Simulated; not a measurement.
Start from WO$_{2}$ in the rutile structure (space group P4_2/mnm, No. 136; a = 4.955 Å, c = 2.671 Å).

All numbers come from PBEsol/PAW, no spin-orbit coupling.

For the base:

```
Property    Value
--------  -------
Pressure  0.0 GPa
Band gap     zero
```

One thing is altered: an isotropic linear strain of −2.84 %, atoms relaxed at fixed cell.

What happens to the energy relative to the base?

The energy rises by 86 meV/atom.

Estimate the effect on the pressure.

The pressure (mean of the normal stresses, compression positive) goes from zero to 33.0 GPa.

Estimate the effect on the band gap.

The band gap remains zero.

No phonon test of stability was made. No Hubbard U is applied, and correlation can decide whether such a compound is a metal. The base is an idealised, undistorted rutile cell of six atoms. Real WO$_{2}$ is a monoclinic distortion of rutile with W atoms paired along the chains, which needs a larger cell and was not tried here. All final runs are without spin polarisation.
